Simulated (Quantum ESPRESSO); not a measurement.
# A self-consistent single point of MgCd3 (P-6m2, 4 atoms in the cell) with Quantum ESPRESSO

Method of the run: PBEsol, GBRV 1.5 ultrasoft (PBESOL) pseudopotentials (plane waves; Quantum ESPRESSO).

The input file:

```fortran
&control
   calculation = 'scf',
   prefix = 'pwscf',
   outdir = './out',
   pseudo_dir = './',
   tprnfor = .true.,
   tstress = .true.,
/
&system
   ibrav = 4,
   celldm(1) = 5.9234978137,
   celldm(3) = 3.202473643663,
   nat = 4,
   ntyp = 2,
   ecutwfc = 40,
   ecutrho = 200,
   occupations = 'smearing',
   smearing = 'gauss',
   degauss = 0.0036749,
/
&electrons
   conv_thr = 1.0d-9,
   mixing_beta = 0.7,
/
ATOMIC_SPECIES
Mg    24.3050  mg_pbesol_v1.4.uspp.F.UPF
Cd   112.4140  cd_pbesol_v1.uspp.F.UPF
ATOMIC_POSITIONS crystal
Mg    0.0000000000    0.0000000000    0.5000000000
Cd    0.0000000000    0.0000000000    0.0000000000
Cd    0.6666666667    0.3333333333    0.7477900000
Cd    0.6666666667    0.3333333333    0.2522100000
K_POINTS automatic
10 10 3  0 0 0
```

Log, with long lists cut:

```
     G-vector sticks info
     --------------------
     sticks:   dense  smooth     PW     G-vecs:    dense   smooth      PW
     Sum         499     379    121                27619    19679    3343

     bravais-lattice index     =            4
     lattice parameter (alat)  =       5.9235  a.u.
     unit-cell volume          =     576.4357 (a.u.)^3
     number of atoms/cell      =            4
     number of atomic types    =            2
     number of electrons       =        46.00
     number of Kohn-Sham states=           28
     kinetic-energy cutoff     =      40.0000  Ry
     charge density cutoff     =     200.0000  Ry
     scf convergence threshold =      1.0E-09
     mixing beta               =       0.7000
     number of iterations used =            8  plain     mixing
     Exchange-correlation= SLA  PW   PSX  PSC
                           (   1   4  10   8   0   0   0)

     crystal axes: (cart. coord. in units of alat)
               a(1) = (   1.000000   0.000000   0.000000 )
               a(2) = (  -0.500000   0.866025   0.000000 )
               a(3) = (   0.000000   0.000000   3.202474 )

     reciprocal axes: (cart. coord. in units 2 pi/alat)
               b(1) = (  1.000000  0.577350 -0.000000 )
               b(2) = (  0.000000  1.154701  0.000000 )
               b(3) = (  0.000000 -0.000000  0.312259 )

     ./mg_pbesol_v1.4.uspp.F.UPF
     Pseudo is Ultrasoft, Zval = 10.0
     Using radial grid of  821 points,  7 beta functions with:
     Q(r) pseudized with  8 coefficients,  rinner =    1.200   1.200   1.200
                                                       1.200   1.200

     ./cd_pbesol_v1.uspp.F.UPF
     Pseudo is Ultrasoft + core correction, Zval = 12.0
     Using radial grid of  889 points,  6 beta functions with:
     Q(r) pseudized with  6 coefficients,  rinner =    1.000   1.000   1.000
                                                       1.000   1.000

     atomic species   valence    mass     pseudopotential
     Mg               10.00    24.30500     Mg( 1.00)
     Cd               12.00   112.41400     Cd( 1.00)

     12 Sym. Ops. (no inversion) found

   Cartesian axes

     site n.     atom                  positions (alat units)
         1        Mg     tau(   1) = (   0.0000000   0.0000000   1.6012368  )
         2        Cd     tau(   2) = (   0.0000000   0.0000000   0.0000000  )
         3        Cd     tau(   3) = (   0.5000000   0.2886751   2.3947778  )
         4        Cd     tau(   4) = (   0.5000000   0.2886751   0.8076959  )

     number of k points=    28  Gaussian smearing, width (Ry)=  0.0037
                       cart. coord. in units 2pi/alat
        k(    1) = (   0.0000000   0.0000000   0.0000000), wk =   0.0066667
        k(    2) = (   0.0000000   0.0000000   0.1040862), wk =   0.0133333
        k(    3) = (   0.0000000   0.1154701   0.0000000), wk =   0.0400000
   [... 25 lines left out ...]

     Dense  grid:    27619 G-vectors     FFT dimensions: (  27,  27,  90)

     Smooth grid:    19679 G-vectors     FFT dimensions: (  24,  24,  80)

     Initial potential from superposition of free atoms

     starting charge      44.1997, renormalised to      46.0000

     negative rho (up, down):  6.547E-02 0.000E+00

     Self-consistent Calculation

     iteration #  1     ecut=    40.00 Ry     beta= 0.70
     Davidson diagonalization with overlap
     ethr =  1.00E-02,  avg # of iterations =  3.7

     negative rho (up, down):  6.140E-02 0.000E+00

     total energy              =    -468.17515162 Ry
     estimated scf accuracy    <       0.88358421 Ry

     iteration #  2     ecut=    40.00 Ry     beta= 0.70
     Davidson diagonalization with overlap
     ethr =  1.92E-03,  avg # of iterations =  4.9

     negative rho (up, down):  6.212E-02 0.000E+00

     total energy              =    -467.61815027 Ry
     estimated scf accuracy    <       5.40929135 Ry

     iteration #  3     ecut=    40.00 Ry     beta= 0.70
     Davidson diagonalization with overlap
     ethr =  1.92E-03,  avg # of iterations =  5.0

     negative rho (up, down):  6.414E-02 0.000E+00

     total energy              =    -468.41748981 Ry
     estimated scf accuracy    <       1.42117016 Ry

   [... 6 blocks of this kind left out ...]

     iteration # 10     ecut=    40.00 Ry     beta= 0.70
     Davidson diagonalization with overlap
     ethr =  7.00E-11,  avg # of iterations =  4.3

     negative rho (up, down):  6.481E-02 0.000E+00

     total energy              =    -468.58150118 Ry
     estimated scf accuracy    <          1.4E-09 Ry

     iteration # 11     ecut=    40.00 Ry     beta= 0.70
     Davidson diagonalization with overlap
     ethr =  3.05E-12,  avg # of iterations =  5.6

     negative rho (up, down):  6.481E-02 0.000E+00

     End of self-consistent calculation

          k = 0.0000 0.0000 0.0000 (  2421 PWs)   bands (ev):

   -65.5912 -32.5552 -32.5367 -32.5367   0.6789   0.9138   1.0779   1.1520
     1.1520   1.2065   1.2065   1.2809   1.2809   1.5249   1.5384   1.5384
     1.7485   1.7485   1.8793   1.8793   3.1568   3.7386   8.0231   9.2070
    16.0970  17.0679  21.7209  21.7209

          k = 0.0000 0.0000 0.1041 (  2438 PWs)   bands (ev):

   -65.5912 -32.5552 -32.5367 -32.5367   0.6803   0.9085   1.0841   1.1521
     1.1521   1.2063   1.2063   1.2810   1.2810   1.5379   1.5379   1.6558
     1.7497   1.7497   1.8786   1.8786   2.5098   4.8085   6.4945  11.0479
    13.6835  19.5753  21.8000  21.8000

   [... 26 blocks of this kind left out ...]

     the Fermi energy is    10.3803 ev

!    total energy              =    -468.58150118 Ry
     estimated scf accuracy    <          1.5E-10 Ry
     smearing contrib. (-TS)   =      -0.00003313 Ry
     internal energy E=F+TS    =    -468.58146805 Ry

     The total energy is F=E-TS. E is the sum of the following terms:
     one-electron contribution =    -155.57066935 Ry
     hartree contribution      =     112.14767128 Ry
     xc contribution           =    -133.71187104 Ry
     ewald contribution        =    -291.44659894 Ry

     convergence has been achieved in  11 iterations

     negative rho (up, down):  6.481E-02 0.000E+00

     Forces acting on atoms (cartesian axes, Ry/au):

     atom    1 type  1   force =     0.00000000    0.00000000    0.00000000
     atom    2 type  2   force =     0.00000000    0.00000000    0.00000000
     atom    3 type  2   force =     0.00000000    0.00000000   -0.00138299
     atom    4 type  2   force =     0.00000000    0.00000000    0.00138299

     Total force =     0.001956     Total SCF correction =     0.000046

     negative rho (up, down):  6.481E-02 0.000E+00
          total   stress  (Ry/bohr**3)                   (kbar)     P=      -10.35
  -0.00009053   0.00000000   0.00000000          -13.32        0.00        0.00
   0.00000000  -0.00009053  -0.00000000            0.00      -13.32       -0.00
  -0.00000000   0.00000000  -0.00002994           -0.00        0.00       -4.40

   JOB DONE.
```

The run converged in 11 iterations.

The starting cell comes from a database of computed structures (which also holds hypothetical and non-ambient phases and stackings), without a prior relaxation at this level.
